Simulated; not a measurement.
alpha quartz (1 0 0) on wurtzite GaN (1 1 0) (film strained to the substrate, started from cuts of the bulks and a machine-learned relaxation; relaxed without spin polarisation, where it is metallic)

A periodic stack without vacuum, alpha quartz (1 0 0) on wurtzite GaN (1 1 0) (film strained to the substrate, started from cuts of the bulks and a machine-learned relaxation; relaxed without spin polarisation, where it is metallic): substrate slab Ga18N18, film Si8O18, surface cells [[0, 1], [-1, 0]] and [[0, 1], [-1, 0]], film strained by +1.2 and +4.4 %, outermost planes GaN/GaN and O/O as cut, which need not be the usual terminations and can put a slab off its formula.

The start was prepared with a machine-learned potential, and the result is one relaxed structure of the state without spin polarisation, with the in-plane cell held and forces under 0.04 eV/Å; the film can end far from its bulk form.

Level of theory: PBE (plane waves to 420 eV, PAW). Scalar-relativistic, without spin–orbit coupling; PBE gaps are too small against experiment. Its k-point mesh 4×5×1, Fermi–Dirac width 0.05 eV.

The interface area comes out as 29.2 Å² and the period is 27.36 Å. The gaps between the outermost planes at the two interfaces is 1.42 and 1.31 Å, the Ga–O contacts across the interfaces within 1.22 times the sum of covalent radii comes out as 4, mean 1.82 Å and a spin-polarised run at this geometry keeps a moment of 4.0 μB per cell, lies 1.03 eV lower and has a gap of 0.35 eV on the mesh. The metallic state is thus not the ground state at this level, and the geometry isn't relaxed for the magnetic one, where forces reach at least 0.5 eV/Å.

```xyz
62
Lattice="5.5736 -0.0033 -0.1077 -0.0016 5.2378 -0.2882 -1.9281 -1.0865 27.5072" Properties=species:S:1:pos:R:3 pbc="T T T"
Ga     1.7826     2.2109     0.4931
Ga    -0.1049     4.8049     0.4069
N      1.6570     4.1031     0.7060
N      0.0315     1.4661     0.8454
Ga     4.6002     2.3151     2.1017
Ga     2.7421     4.9389     2.0041
N      4.5878     4.2759     2.0395
N      2.7529     1.6595     2.1760
Ga     1.8501     2.4084     3.7562
Ga    -0.0098     5.0301     3.6658
N      1.8494     4.3852     3.7053
N     -0.0084     1.7670     3.8749
Ga     4.6652     2.5090     5.3377
Ga     2.8179     5.1293     5.2327
N      4.6734     4.4803     5.2363
N      2.8082     1.8621     5.4020
Ga     1.9119     2.5973     6.9941
Ga     0.0613     5.2185     6.8933
N      1.9174     4.5697     6.8903
N      0.0552     1.9523     7.0691
Ga     4.7276     2.6860     8.5506
Ga     2.8835     5.3064     8.4398
N      4.7397     4.6575     8.4442
N      2.8707     2.0398     8.6187
Ga     1.9756     2.7656    10.2303
Ga     0.1244     5.3849    10.1264
N      1.9836     4.7376    10.0792
N      0.1146     2.1197    10.2650
Ga    -0.7932     2.8533    11.8949
Ga     2.9546     5.4768    11.6688
N     -0.7753     4.8119    11.7686
N      2.9351     2.1950    11.8386
Ga     2.0088     2.9361    13.4915
Ga     0.2049     5.5336    13.3940
N      1.9497     4.7955    13.1092
N      0.2631     2.1592    13.3046
Si     1.3273     0.9542    18.5813
Si    -0.7017    -0.2291    16.7220
Si     3.1958     2.4003    16.5219
O     -0.3955    -0.5702    15.1602
O      3.7716     3.9007    16.8232
O      2.0222     2.0426    17.5876
O      0.6016    -0.2342    17.7117
O      4.3709     1.3049    16.7535
O      2.7246     2.2259    14.9830
Si     1.3746     3.8892    22.8154
Si    -0.5298     2.4037    20.7506
Si     3.2935    -0.1986    20.8234
O      0.3114     1.8424    19.4867
O      4.1412     1.1517    21.1896
O      2.4216    -0.5741    22.1387
O      0.4371     2.8755    21.9655
O      4.1914     3.7185    20.1682
O      2.3765     0.1618    19.5358
Si    -0.4235     0.1647    25.1197
Si     3.2971     2.7567    25.0175
O      0.5116    -0.1761    23.8337
O     -1.3286     4.0819    25.1341
O      2.6843     2.6918    26.5428
O      0.4976     0.4597    26.4318
O      4.1667     1.4232    24.6683
O      2.1272     2.9452    23.9111
```
